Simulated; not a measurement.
Start from HfN in the rock salt structure (space group Fm-3m, No. 225; relaxed with 0.1 eV smearing).

```
HfN
1.0
    0.00000     2.27408     2.27408
    2.27408     0.00000     2.27408
    2.27408     2.27408     0.00000
Hf N
1 1
Cartesian
  0.00000   0.00000   0.00000
  2.27408   2.27408   2.27408
```

Cartesian axes are those of the cell as printed.

Calculations: DFT with PBE, PAW potentials and a 420 eV plane-wave cutoff, spin-orbit coupling left out.

Strains are applied to the cell and any free atomic positions relax.

One change was made to it. Results:

| quantity | base | after |
|---|---|---|
| energy relative to the base (free energy F) | 0 meV/atom | +0.5 meV/atom |
| pressure (mean of the normal stresses, compression positive) | 0.0 GPa | 1.3 GPa |

Problem. Which of these changes matches the shifts?
(A) uniaxial strain ε_zz = +1.00 %
(B) uniaxial strain ε_zz = +2.00 %
(C) uniaxial strain ε_zz = −0.50 %
(D) uniaxial strain ε_zz = −1.50 %
(E) uniaxial strain ε_zz = −1.00 %

Solution. C, uniaxial strain ε_zz = −0.50 %. For comparison, the energy relative to the base in the other runs: uniaxial strain ε_zz = +2.00 % gives +7.7 meV/atom; uniaxial strain ε_zz = −1.50 % gives +5.0 meV/atom; uniaxial strain ε_zz = +1.00 % gives +2.0 meV/atom; uniaxial strain ε_zz = −1.00 % gives +2.2 meV/atom.

Stability against distortions was not tested. All final runs are without spin polarisation. An odd electron count without spin: HfN.
